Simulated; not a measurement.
Consider Cl vacancy in CaCl2 (P4_2/mnm), charge state +1. Level of theory: PBE, PAW (plane waves to 420 eV).

Cell of 72 host sites held at the relaxed PBE lattice; the Γ point alone; Fermi-Dirac width 0.01 eV, spin-restricted; finite-size errors left in. Static, classical nuclei. The charge state is imposed; whether it is stable for some Fermi level was not computed. Forms of the defect that were not tried may lie lower.

Barriers: single points on a 2×2×2 k-point mesh shifted by half a step at the bands' geometries.

Relaxed starting cell (atoms counted from 1):

```yaml
crystal:
  lattice:
    - [12.90663, 0.00000, 0.00000]
    - [0.00000, 12.90663, 0.00000]
    - [0.00000, 0.00000, 12.59963]
  atoms:
    - { symbol: Ca, position: [0.23521, 0.23481, 0.18517] }
    - { symbol: Ca, position: [0.25481, 0.25455, 0.50024] }
    - { symbol: Ca, position: [0.23540, 0.23518, 0.81544] }
    - { symbol: Ca, position: [0.24966, 0.75022, 0.16667] }
    - { symbol: Ca, position: [0.25133, 0.74973, 0.50027] }
    - { symbol: Ca, position: [0.24969, 0.75024, 0.83381] }
    - { symbol: Ca, position: [0.75025, 0.24960, 0.16666] }
    - { symbol: Ca, position: [0.74986, 0.25114, 0.50028] }
    - { symbol: Ca, position: [0.75029, 0.24960, 0.83384] }
    - { symbol: Ca, position: [0.75527, 0.75507, 0.16910] }
    - { symbol: Ca, position: [0.74380, 0.74369, 0.50028] }
    - { symbol: Ca, position: [0.75529, 0.75514, 0.83130] }
    - { symbol: Ca, position: [0.00194, 0.00195, 0.00031] }
    - { symbol: Ca, position: [0.99527, 0.99522, 0.33581] }
    - { symbol: Ca, position: [0.99548, 0.99520, 0.66473] }
    - { symbol: Ca, position: [0.00027, 0.50052, 0.00020] }
    - { symbol: Ca, position: [0.00123, 0.50023, 0.33365] }
    - { symbol: Ca, position: [0.00109, 0.50036, 0.66674] }
    - { symbol: Ca, position: [0.50070, 0.00000, 0.00015] }
    - { symbol: Ca, position: [0.50051, 0.00081, 0.33365] }
    - { symbol: Ca, position: [0.50036, 0.00103, 0.66681] }
    - { symbol: Ca, position: [0.51714, 0.51733, 0.00028] }
    - { symbol: Ca, position: [0.49918, 0.49903, 0.33226] }
    - { symbol: Ca, position: [0.49931, 0.49900, 0.66839] }
    - { symbol: Cl, position: [0.34599, 0.34585, 0.32812] }
    - { symbol: Cl, position: [0.34618, 0.34577, 0.67218] }
    - { symbol: Cl, position: [0.35043, 0.84695, 0.00029] }
    - { symbol: Cl, position: [0.34973, 0.84746, 0.33229] }
    - { symbol: Cl, position: [0.34958, 0.84767, 0.66815] }
    - { symbol: Cl, position: [0.84721, 0.35027, 0.00029] }
    - { symbol: Cl, position: [0.84770, 0.34957, 0.33232] }
    - { symbol: Cl, position: [0.84760, 0.34968, 0.66818] }
    - { symbol: Cl, position: [0.85201, 0.85185, 0.00026] }
    - { symbol: Cl, position: [0.84619, 0.84607, 0.33854] }
    - { symbol: Cl, position: [0.84629, 0.84612, 0.66190] }
    - { symbol: Cl, position: [0.15977, 0.15929, 0.00018] }
    - { symbol: Cl, position: [0.14634, 0.14644, 0.34849] }
    - { symbol: Cl, position: [0.14669, 0.14638, 0.65220] }
    - { symbol: Cl, position: [0.14980, 0.65410, 0.00028] }
    - { symbol: Cl, position: [0.15343, 0.65122, 0.33301] }
    - { symbol: Cl, position: [0.15337, 0.65132, 0.66745] }
    - { symbol: Cl, position: [0.65436, 0.14962, 0.00025] }
    - { symbol: Cl, position: [0.65142, 0.15327, 0.33299] }
    - { symbol: Cl, position: [0.65132, 0.15341, 0.66752] }
    - { symbol: Cl, position: [0.66077, 0.66025, 0.00017] }
    - { symbol: Cl, position: [0.65010, 0.65003, 0.32801] }
    - { symbol: Cl, position: [0.65029, 0.64983, 0.67247] }
    - { symbol: Cl, position: [0.40152, 0.10462, 0.16481] }
    - { symbol: Cl, position: [0.40306, 0.10040, 0.50006] }
    - { symbol: Cl, position: [0.40159, 0.10478, 0.83565] }
    - { symbol: Cl, position: [0.39606, 0.58900, 0.16103] }
    - { symbol: Cl, position: [0.40124, 0.59485, 0.50028] }
    - { symbol: Cl, position: [0.39615, 0.58913, 0.83943] }
    - { symbol: Cl, position: [0.90691, 0.10148, 0.16754] }
    - { symbol: Cl, position: [0.89712, 0.09541, 0.50037] }
    - { symbol: Cl, position: [0.90688, 0.10139, 0.83298] }
    - { symbol: Cl, position: [0.90404, 0.59887, 0.16715] }
    - { symbol: Cl, position: [0.90053, 0.59600, 0.50012] }
    - { symbol: Cl, position: [0.90401, 0.59894, 0.83337] }
    - { symbol: Cl, position: [0.10503, 0.40128, 0.16473] }
    - { symbol: Cl, position: [0.10063, 0.40287, 0.50027] }
    - { symbol: Cl, position: [0.10496, 0.40143, 0.83560] }
    - { symbol: Cl, position: [0.10153, 0.90694, 0.16749] }
    - { symbol: Cl, position: [0.09557, 0.89703, 0.50023] }
    - { symbol: Cl, position: [0.10144, 0.90675, 0.83311] }
    - { symbol: Cl, position: [0.58893, 0.39601, 0.16088] }
    - { symbol: Cl, position: [0.59497, 0.40093, 0.50015] }
    - { symbol: Cl, position: [0.58903, 0.39593, 0.83972] }
    - { symbol: Cl, position: [0.59915, 0.90376, 0.16706] }
    - { symbol: Cl, position: [0.59608, 0.90024, 0.50030] }
    - { symbol: Cl, position: [0.59898, 0.90373, 0.83327] }
```
Cell charge +1.

End state 1 differs by these moves (Å; atoms that move under 0.15 Å are left out):

```tsv
atom	element	Δx	Δy	Δz
1	Ca	-0.03	0.42	-0.23
3	Ca	0.21	0.18	0.25
11	Ca	0.15	0.02	0.03
19	Ca	0.19	-0.19	-0.22
20	Ca	0.20	-0.20	0.23
22	Ca	-0.21	-0.22	0.01
36	Cl	0.02	-0.17	0.08
37	Cl	0.20	-0.01	-0.26
38	Cl	0.12	0.06	0.19
45	Cl	-0.15	-0.04	0.00
48	Cl	-0.61	3.02	-1.99
60	Cl	-0.19	0.12	0.03
66	Cl	0.15	0.11	0.08
70	Cl	0.10	-0.05	0.19
71	Cl	0.07	-0.09	-0.18
```

**Question.** Give the forward and backward barriers to end state 1 at the level PBE, PAW.

**Answer.** forward 0.45 eV, backward 0.45 eV; at the saddle point atom 48 has neighbours Ca at 2.65, Ca at 2.87; Cl at 3.43 Å. The program found a first-order saddle point.

End state 2 differs by these moves (Å; atoms that move under 0.08 Å are left out):

| atom | element | Δx | Δy | Δz |
|---|---|---|---|---|
| 1 | Ca | 0.00 | 0.01 | -0.46 |
| 2 | Ca | -0.26 | -0.25 | 0.23 |
| 3 | Ca | 0.25 | 0.25 | 0.23 |
| 11 | Ca | 0.15 | 0.15 | 0.03 |
| 12 | Ca | -0.15 | -0.15 | 0.03 |
| 13 | Ca | -0.09 | -0.08 | -0.03 |
| 14 | Ca | 0.09 | 0.09 | -0.03 |
| 22 | Ca | -0.23 | -0.23 | 0.02 |
| 23 | Ca | 0.24 | 0.23 | 0.02 |
| 25 | Cl | 0.00 | 0.00 | -4.06 |
| 26 | Cl | 0.00 | 0.00 | -0.13 |
| 33 | Cl | -0.07 | -0.07 | -0.06 |
| 34 | Cl | 0.08 | 0.08 | -0.06 |
| 35 | Cl | 0.00 | 0.00 | 0.13 |
| 36 | Cl | -0.17 | -0.16 | -0.18 |
| 37 | Cl | 0.17 | 0.17 | -0.19 |
| 38 | Cl | 0.00 | 0.00 | 0.37 |
| 45 | Cl | -0.14 | -0.13 | 0.07 |
| 46 | Cl | 0.13 | 0.14 | 0.07 |
| 47 | Cl | 0.00 | 0.00 | -0.14 |
| 51 | Cl | 0.00 | 0.00 | 0.15 |
| 52 | Cl | -0.07 | -0.08 | -0.08 |
| 53 | Cl | 0.06 | 0.07 | -0.07 |
| 55 | Cl | 0.13 | 0.08 | 0.01 |
| 56 | Cl | -0.13 | -0.08 | 0.01 |
| 64 | Cl | 0.08 | 0.13 | 0.01 |
| 65 | Cl | -0.08 | -0.13 | 0.01 |
| 66 | Cl | 0.00 | 0.00 | 0.15 |
| 67 | Cl | -0.08 | -0.06 | -0.07 |
| 68 | Cl | 0.08 | 0.07 | -0.08 |

**Question.** What forward and backward barriers to end state 2 does PBE, PAW give?

**Answer.** forward 0.74 eV, backward 0.74 eV; at the saddle point atom 25 has neighbours Ca at 2.64, Ca at 3.00, Ca at 3.01; 2 Cl at 3.37 Å. The check of the saddle point's order was inconclusive, and it lies on a symmetry element of the cell, where a band can be held.

End state 3 differs by these moves (Å; atoms that move under 0.08 Å are left out):

```csv
atom,element,Δx,Δy,Δz
1,Ca,0.37,0.38,0.00
2,Ca,-0.13,-0.13,0.00
3,Ca,0.37,0.37,0.00
10,Ca,-0.14,-0.14,0.00
11,Ca,0.15,0.15,0.00
12,Ca,-0.14,-0.14,0.00
13,Ca,-0.25,-0.26,0.00
14,Ca,0.06,0.06,-0.04
15,Ca,0.06,0.06,0.05
22,Ca,-0.25,-0.26,0.00
23,Ca,0.06,0.06,0.04
24,Ca,0.06,0.06,-0.05
25,Cl,0.09,0.09,0.26
26,Cl,0.08,0.09,-0.25
33,Cl,-0.17,-0.17,0.00
34,Cl,0.04,0.04,-0.13
35,Cl,0.04,0.04,0.13
36,Cl,2.32,2.33,0.00
37,Cl,0.09,0.09,-0.26
38,Cl,0.08,0.09,0.25
45,Cl,-0.17,-0.17,0.00
46,Cl,0.04,0.04,0.13
47,Cl,0.04,0.04,-0.13
48,Cl,-0.09,-0.09,0.00
50,Cl,-0.09,-0.09,0.00
51,Cl,0.02,0.04,0.08
52,Cl,0.03,0.09,0.00
53,Cl,0.02,0.04,-0.08
54,Cl,0.05,0.02,-0.08
55,Cl,0.09,0.04,0.00
56,Cl,0.04,0.02,0.08
60,Cl,-0.09,-0.09,0.00
62,Cl,-0.09,-0.09,0.00
63,Cl,0.02,0.04,-0.08
64,Cl,0.03,0.09,0.00
65,Cl,0.02,0.04,0.08
66,Cl,0.05,0.02,0.08
67,Cl,0.09,0.04,0.00
68,Cl,0.04,0.02,-0.08
```

**Question.** Estimate the forward and backward barriers to end state 3 that PBE, PAW returns for this input.

**Answer.** forward 0.55 eV, backward 0.55 eV; at the saddle point atom 36 has neighbours 2 Ca at 2.52 Å. The program found a first-order saddle point.
